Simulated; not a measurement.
Pt3Ti: energy against volume

Pt3Ti (L1_2, Pm-3m, 14.825 Å³/atom at rest, cube axes along x, y and z) under an equal strain ε along all three axes. PBEsol in a plane-wave DFT program (PAW, default set), 420 eV, 15×15×15 Γ-centred mesh, Fermi-Dirac smearing 0.10 eV; ions are relaxed within the symmetry of each cell.

Here V stands for volume and E for E less E0.

```csv
volume (Å³/atom),E less E0 (meV/atom),pressure (GPa)
14.039,38.40,16.58
14.298,16.61,10.53
14.560,4.02,5.02
14.825,0.00,0.00
15.094,3.96,-4.56
15.366,15.34,-8.69
15.641,33.60,-12.43
16.200,?,?
```

The 7 complete rows are fitted with the third-order Birch-Murnaghan form, a cubic in V^(-2/3), E against V. With u = V^(-2/3) - 0.166, the rows have u = 0.005834, 0.003753, 0.001710, -0.000295, -0.002269, -0.004207, -0.006109. Least squares gives E = 0.081 + 567.6·u + 1010252·u² + 3141037·u³. Residuals (row less fit): -0.001, 0.003, -0.001, -0.001, 0.002, 0.000, 0.000; standard error 0.003 (degrees of freedom: 3). Its minimum lies at u = -0.000281, so V0 = (0.165719)^(-3/2) = 14.82. There d²E/du² = 2015000 and d³E/du³ = 1.885e7, so B0 = (4/9) × 14.82^(-7/3) × 2015000 × 0.160218 = 266 GPa (the last factor turns the table's units into GPa).

Problem. What does the fit predict for E at V = 16.200, and how far is the calculated value from it?

Solution. u = -0.009809, so E = 0.081 + 567.6 × (-0.009809) + 1010252 × (-0.009809)² + 3141037 × (-0.009809)³ = 88.752 meV/atom. The calculation gives 88.85 meV/atom, 0.098 meV/atom above the prediction (0.1 % of the range of E, this row included). The row lies outside the fitted rows, so this is an extrapolation. The fitted rows scatter only by rounding. The rounding of the tabulated volumes, magnified by the extrapolation, is enough to give a difference this small, so it does not measure a failure of the Birch-Murnaghan form.

In a metal these values are sensitive to mesh and smearing; energies are taken to zero smearing, stresses follow the free energy. Other structures, which can take over under pressure, weren't tried. Rows are the converged runs of the series near zero and its far end; series whose fitted rows scatter by over a few per cent of the range, as at a crossing or softening among them, aren't shown in this form.
